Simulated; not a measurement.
Take Sn in the diamond structure (space group Fd-3m, No. 227; a = 6.655 Å) as the base.

The other end (x = 1) is Ge in the diamond structure (space group Fd-3m, No. 227): 23.91 Å³/atom, gap zero.

All numbers come from PBE (plane waves to 420 eV, PAW, no SOC).

Ge replaces a fraction x of Sn; each row is one arrangement (x, atoms in the cell, starting space group or random), fully relaxed.

One change was made to it. Results:

The mixing energy amounts to +0.05 eV/atom (to 0.01 eV only: unlike meshes or grids); the volume per atom drops by 5.08 Å³ to 31.77 Å³.

**Question.** What was done to the base?
A) x(Ge) = 0.375, 8 atoms, Amm2
B) x(Ge) = 0.625, 8 atoms, I-42m
C) x(Ge) = 0.25, 8 atoms, P2/m
D) x(Ge) = 0.167, 6 atoms, Imm2

**Answer.** A, x(Ge) = 0.375, 8 atoms, Amm2. For comparison, the volume per atom in the other runs: x(Ge) = 0.167, 6 atoms, Imm2 gives 34.46 Å³; x(Ge) = 0.625, 8 atoms, I-42m gives 28.39 Å³; x(Ge) = 0.25, 8 atoms, P2/m gives 33.33 Å³.

Each cell is one ordered arrangement of few atoms, which overstates ordering effects compared with a random alloy. No phonon test of stability was made. All final runs are without spin polarisation. A zero or small gap of Ge and Sn3Ge5 can be the functional's error rather than a property of the material.

The program is a first-principles code.
